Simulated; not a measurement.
Step 2 of the relaxation of Al vacancy + Nb on the Al site in fcc Al, charge 0: positions (Å) and forces (eV/Å). Method: PBE, PAW (plane waves to 420 eV). 4×4×4 shifted k-points, no spin polarisation. The relaxation began from host sites. No random moves were made, so the site's symmetry is held.

```
107
Lattice="12.1259 0.0000 0.0000 0.0000 12.1259 0.0000 0.0000 0.0000 12.1259" Properties=species:S:1:pos:R:3:forces:R:3 pbc="T T T"
Nb     0.0000     2.0806     2.0806    0.0000   -0.2313   -0.2313
Al     1.9391     0.0389     1.9596    0.0356   -0.0803    0.0479
Al     1.9391     1.9596     0.0389    0.0356    0.0479   -0.0803
Al     0.0000     0.0402     3.9967    0.0000   -0.0871    0.0994
Al     0.0000     2.0176     6.0901    0.0000    0.0020    0.0333
Al     1.9995     0.0197     6.0512    0.0067   -0.0092   -0.0053
Al     1.9890     2.0197     4.0107    0.1340   -0.0034    0.1152
Al     0.0000     0.0049     8.1026    0.0000   -0.0081   -0.0286
Al     0.0000     1.9670    10.1626    0.0000    0.0425   -0.0785
Al     1.9709    -0.0026    10.1506    0.0462    0.0175   -0.0373
Al     2.0099     2.0133     8.0976    0.0163    0.0089    0.0011
Al     0.0000     3.9967     0.0402    0.0000    0.0994   -0.0871
Al     0.0000     6.0901     2.0176    0.0000    0.0333    0.0020
Al     1.9890     4.0107     2.0197    0.1340    0.1152   -0.0034
Al     1.9995     6.0512     0.0197    0.0067   -0.0053   -0.0092
Al     0.0000     4.0108     4.0108    0.0000    0.1938    0.1938
Al     0.0000     6.0604     6.0604    0.0000    0.0112    0.0112
Al     1.9977     4.0201     6.0551    0.0092    0.0091    0.0147
Al     1.9977     6.0551     4.0201    0.0092    0.0147    0.0091
Al     0.0000     4.0201     8.1052    0.0000    0.0124    0.0111
Al     0.0000     6.0539    10.1154    0.0000    0.0113   -0.0161
Al     1.9948     4.0101    10.1269    0.0060    0.0052    0.0057
Al     2.0139     6.0539     8.0881    0.0173    0.0077   -0.0112
Al     0.0000     8.1026     0.0049    0.0000   -0.0286   -0.0081
Al     0.0000    10.1626     1.9670    0.0000   -0.0785    0.0425
Al     2.0099     8.0976     2.0133    0.0163    0.0011    0.0089
Al     1.9709    10.1506    -0.0026    0.0462   -0.0373    0.0175
Al     0.0000     8.1052     4.0201    0.0000    0.0111    0.0124
Al     0.0000    10.1154     6.0539    0.0000   -0.0161    0.0113
Al     2.0139     8.0881     6.0539    0.0173   -0.0112    0.0077
Al     1.9948    10.1269     4.0101    0.0060    0.0057    0.0052
Al     0.0000     8.0949     8.0949    0.0000    0.0005    0.0005
Al     0.0000    10.1518    10.1518    0.0000   -0.0568   -0.0568
Al     2.0123     8.0860    10.1126    0.0144   -0.0131   -0.0149
Al     2.0123    10.1126     8.0860    0.0144   -0.0149   -0.0131
Al     4.0253     0.0121     0.0121    0.0161   -0.0036   -0.0036
Al     4.0513     2.0136     2.0136    0.0397    0.0100    0.0100
Al     6.0629     0.0063     2.0142    0.0000   -0.0154    0.0069
Al     6.0629     2.0142     0.0063    0.0000    0.0069   -0.0154
Al     4.0152     0.0214     4.0037   -0.0060   -0.0125    0.0073
Al     4.0325     2.0165     6.0592    0.0192   -0.0003    0.0130
Al     6.0629     0.0023     6.0526    0.0000   -0.0114    0.0085
Al     6.0629     2.0162     4.0306    0.0000    0.0093    0.0307
Al     4.0202     0.0013     8.0951    0.0118   -0.0077   -0.0051
Al     4.0232     2.0111    10.1210    0.0174    0.0064   -0.0246
Al     6.0629     0.0017    10.1131    0.0000   -0.0082   -0.0226
Al     6.0629     2.0128     8.0888    0.0000   -0.0004   -0.0021
Al     4.0152     4.0037     0.0214   -0.0060    0.0073   -0.0125
Al     4.0325     6.0592     2.0165    0.0192    0.0130   -0.0003
Al     6.0629     4.0306     2.0162    0.0000    0.0307    0.0093
Al     6.0629     6.0526     0.0023    0.0000    0.0085   -0.0114
Al     4.0282     4.0234     4.0234    0.0128    0.0092    0.0092
Al     4.0239     6.0485     6.0485    0.0081    0.0016    0.0016
Al     6.0629     4.0359     6.0568    0.0000    0.0154    0.0115
Al     6.0629     6.0568     4.0359    0.0000    0.0115    0.0154
Al     4.0343     4.0348     8.0888    0.0159    0.0214   -0.0094
Al     4.0209     6.0455    10.1261    0.0067   -0.0078   -0.0039
Al     6.0629     4.0300    10.1161    0.0000    0.0250   -0.0122
Al     6.0629     6.0475     8.0909    0.0000    0.0208   -0.0099
Al     4.0202     8.0951     0.0013    0.0118   -0.0051   -0.0077
Al     4.0232    10.1210     2.0111    0.0174   -0.0246    0.0064
Al     6.0629     8.0888     2.0128    0.0000   -0.0021   -0.0004
Al     6.0629    10.1131     0.0017    0.0000   -0.0226   -0.0082
Al     4.0343     8.0888     4.0348    0.0159   -0.0094    0.0214
Al     4.0209    10.1261     6.0455    0.0067   -0.0039   -0.0078
Al     6.0629     8.0909     6.0475    0.0000   -0.0099    0.0208
Al     6.0629    10.1161     4.0300    0.0000   -0.0122    0.0250
Al     4.0244     8.0837     8.0837    0.0208   -0.0097   -0.0097
Al     4.0321    10.1151    10.1151    0.0079   -0.0046   -0.0046
Al     6.0629     8.0842    10.1249    0.0000   -0.0156   -0.0174
Al     6.0629    10.1249     8.0842    0.0000   -0.0174   -0.0156
Al     8.1005     0.0121     0.0121   -0.0161   -0.0036   -0.0036
Al     8.0746     2.0136     2.0136   -0.0397    0.0100    0.0100
Al    10.1867     0.0389     1.9596   -0.0356   -0.0803    0.0479
Al    10.1867     1.9596     0.0389   -0.0356    0.0479   -0.0803
Al     8.1107     0.0214     4.0037    0.0060   -0.0125    0.0073
Al     8.0934     2.0165     6.0592   -0.0192   -0.0003    0.0130
Al    10.1264     0.0197     6.0512   -0.0067   -0.0092   -0.0053
Al    10.1369     2.0197     4.0107   -0.1340   -0.0034    0.1152
Al     8.1057     0.0013     8.0951   -0.0118   -0.0077   -0.0051
Al     8.1027     2.0111    10.1210   -0.0174    0.0064   -0.0246
Al    10.1550    -0.0026    10.1506   -0.0462    0.0175   -0.0373
Al    10.1160     2.0133     8.0976   -0.0163    0.0089    0.0011
Al     8.1107     4.0037     0.0214    0.0060    0.0073   -0.0125
Al     8.0934     6.0592     2.0165   -0.0192    0.0130   -0.0003
Al    10.1369     4.0107     2.0197   -0.1340    0.1152   -0.0034
Al    10.1264     6.0512     0.0197   -0.0067   -0.0053   -0.0092
Al     8.0977     4.0234     4.0234   -0.0128    0.0092    0.0092
Al     8.1019     6.0485     6.0485   -0.0081    0.0016    0.0016
Al    10.1282     4.0201     6.0551   -0.0092    0.0091    0.0147
Al    10.1282     6.0551     4.0201   -0.0092    0.0147    0.0091
Al     8.0916     4.0348     8.0888   -0.0159    0.0214   -0.0094
Al     8.1050     6.0455    10.1261   -0.0067   -0.0078   -0.0039
Al    10.1310     4.0101    10.1269   -0.0060    0.0052    0.0057
Al    10.1119     6.0539     8.0881   -0.0173    0.0077   -0.0112
Al     8.1057     8.0951     0.0013   -0.0118   -0.0051   -0.0077
Al     8.1027    10.1210     2.0111   -0.0174   -0.0246    0.0064
Al    10.1160     8.0976     2.0133   -0.0163    0.0011    0.0089
Al    10.1550    10.1506    -0.0026   -0.0462   -0.0373    0.0175
Al     8.0916     8.0888     4.0348   -0.0159   -0.0094    0.0214
Al     8.1050    10.1261     6.0455   -0.0067   -0.0039   -0.0078
Al    10.1119     8.0881     6.0539   -0.0173   -0.0112    0.0077
Al    10.1310    10.1269     4.0101   -0.0060    0.0057    0.0052
Al     8.1015     8.0837     8.0837   -0.0208   -0.0097   -0.0097
Al     8.0938    10.1151    10.1151   -0.0079   -0.0046   -0.0046
Al    10.1136     8.0860    10.1126   -0.0144   -0.0131   -0.0149
Al    10.1136    10.1126     8.0860   -0.0144   -0.0149   -0.0131
```

The cell's energy here lies 0.033 eV above the relaxed end, reached after 4 steps.
